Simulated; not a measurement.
Input and output of a self-consistent single point for KVF3 (P4mm, 5 atoms in the cell) (unnamed code).

Method of the run: LDA (PW92), harder PAW files (source: dft) made with PBE (plane waves; the unnamed code).

The change in words: lattice scaled by 0.98; basis.ecutwfc: 420 eV → 1050 eV; hamiltonian.pseudopotentials: {kind: paw} (the program's default PAW files) → {kind: paw, source: dft}. Reference geometry:
```xyz
5
Lattice="4.1500 0.0000 0.0000 0.0000 4.1500 0.0000 0.0000 0.0000 4.1500" Properties=species:S:1:pos:R:3 pbc="T T T"
K      0.0000     0.0000     0.0500
V      2.0750     2.0750     2.0750
F      0.0000     2.0750     2.0750
F      2.0750     0.0000     2.0750
F      2.0750     2.0750     0.0000
```
Moments meant for the start (each program seeds them in its own way; μB, in the order of the atoms K V F F F): 0.0 2.0 0.0 0.0 0.0.

Reference input (self-consistent single point, DFT, LDA (PW92), plane waves, default PAW files made with PBE): basis.ecutwfc = 420 eV; kpoints.mp_grid.grid = 5 5 5; hamiltonian.xc = lda; hamiltonian.pseudopotentials = {kind: paw} (the program's default PAW files); magnetization.spin_polarized = true; scf.occupations.method = fermi_dirac; scf.occupations.width = 0.01 eV. This run's input differs from it in these lines:

Unnamed-code input:
```diff
@@ -3,13 +3,13 @@
   lattice:
-    - [4.15000700, 0.00000000, 0.00000000]
-    - [0.00000000, 4.15000700, 0.00000000]
-    - [0.00000000, 0.00000000, 4.15000700]
+    - [4.06700700, 0.00000000, 0.00000000]
+    - [0.00000000, 4.06700700, 0.00000000]
+    - [0.00000000, 0.00000000, 4.06700700]
   atoms:
-    - { symbol: K, position_ang: [0.00000000, 0.00000000, 0.04999928] }
-    - { symbol: V, position_ang: [2.07500350, 2.07500350, 2.07500350], spin: 2.0 }
-    - { symbol: F, position_ang: [0.00000000, 2.07500350, 2.07500350] }
-    - { symbol: F, position_ang: [2.07500350, 0.00000000, 2.07500350] }
-    - { symbol: F, position_ang: [2.07500350, 2.07500350, 0.00000000] }
+    - { symbol: K, position_ang: [0.00000000, 0.00000000, 0.04899930] }
+    - { symbol: V, position_ang: [2.03350350, 2.03350350, 2.03350350], spin: 2.0 }
+    - { symbol: F, position_ang: [0.00000000, 2.03350350, 2.03350350] }
+    - { symbol: F, position_ang: [2.03350350, 0.00000000, 2.03350350] }
+    - { symbol: F, position_ang: [2.03350350, 2.03350350, 0.00000000] }
 basis:
-  ecutwfc: 420.0 eV
+  ecutwfc: 1050.0 eV
 kpoints:
@@ -21,2 +21,3 @@
     kind: paw
+    source: dft
 magnetization:
```

Log, with long lists cut:

```
SCF iter   1: F=—  HF=-6749.970185 eV  |F-HF|=—  |Δ(HF+E_count)|=         —  Δρ=1.63e-1 (↑1.63e-1 ↓1.07e-1)  dr2=3.84e1  dr2_m=1.77e0  M=3.000 μB ∫|m|=3.096 μB  β_m=0.30  ethr=3.10e-3  ⟨swp⟩=6.3  Hψ=4351  notcnv=0
Mixer restart at iter 1: flushing history
all-band conjugate gradients solve this SCF's bands
preconditioner: auto → Kerker (q_TF=auto, 2.532 Å⁻¹)
spin=Collinear: Kerker preconditioning applied to the charge; magnetization (m = ρ↑ − ρ↓) channel mixes plain (no charge-response kernel on spin).
   [... lines left out ...]
SCF iter   9: F=—  HF=-6742.380416 eV  |F-HF|=—  |Δ(HF+E_count)|=   1.80e-7  Δρ=2.23e-5 (↑2.23e-5 ↓1.90e-5)  dr2=5.35e-7  dr2_m=6.14e-8  M=3.000 μB ∫|m|=3.038 μB  β_m=0.75  ethr=7.74e-9  ⟨swp⟩=2.1  Hψ=1624  notcnv=0  defer=58
SCF iter  10: F=-6742.380416 eV  HF=-6742.380416 eV  |F-HF|=1.04e-8  |Δ(HF+E_count)|=   8.29e-8  Δρ=4.14e-6 (↑4.14e-6 ↓2.74e-6)  dr2=2.03e-8  dr2_m=1.12e-9  M=3.000 μB ∫|m|=3.038 μB  ethr=2.33e-10  ⟨swp⟩=9.0  Hψ=4637  notcnv=0
SCF 1 converged in 10 iterations: F = -6742.380416 eV  dr2 = 2.03e-8
Magnetization: 3.0000 μB (23.0000 up, 20.0000 down)
Absolute magnetization: 3.0435 μB (∫|ρ↑−ρ↓|, with the PAW one-centre terms)
Spin contamination: 0.0037 ħ² per cell (⟨S²⟩ above its minimum at these occupations)
Per-site moments (μB) at R_I (Å): [(0.00599157790781899, 1.172065845614276), (2.152590634453881, 0.8388201937499999), (0.03821768591377315, 0.8388201937499999), (0.03821768591377387, 0.8388201937499999), (0.03823628196551112, 0.8388201937499999)]
Free energy (F): -6742.380416 eV
Internal energy: -6742.380416 eV  (E = F + TS)
E sigma→0 (E₀):  -6742.380416 eV
Fermi energy:    9.726996 eV
--- Forces (eV/Å), atoms counted from 1 ---
  atom   1  K     -0.00000000     0.00000000    -0.05436157
  atom   2  V      0.00000000     0.00000000     0.04368933
   [... lines left out ...]
  atom   5  F     -0.00000000     0.00000000     0.01094768
--- Stress (GPa, compression-positive) ---
       -2.572657       0.000000      -0.000000
        0.000000      -2.572657       0.000000
       -0.000000       0.000000      -2.572401
  P = ⅓ Tr σ = -2.5726 GPa (-25.726 kbar)
  The stress holds the Pulay correction. Without it, at fixed plane waves, as pw.x and ABINIT print it: P = -2.6012 GPa
```

The run converged in 10 iterations. Against the reference run the pressure goes from -6.84 to -2.57 GPa, the largest force goes from 0.040 to 0.054 eV/Å, the gap on the mesh goes from 0.389 to 0.425 eV and the size of the net moment stays at 0.60 μB/atom.

The starting cell comes from a database of computed structures (which also holds hypothetical and non-ambient phases and stackings), without a prior relaxation at this level. Its lattice was rescaled by up to half a per cent. One atom was moved a little off its site on purpose. For this run, on top of that: lattice scaled by 0.98. With one magnetic atom in the cell only a parallel order is possible. The unnamed code's pressure includes its estimate of the finite-basis (Pulay) stress.
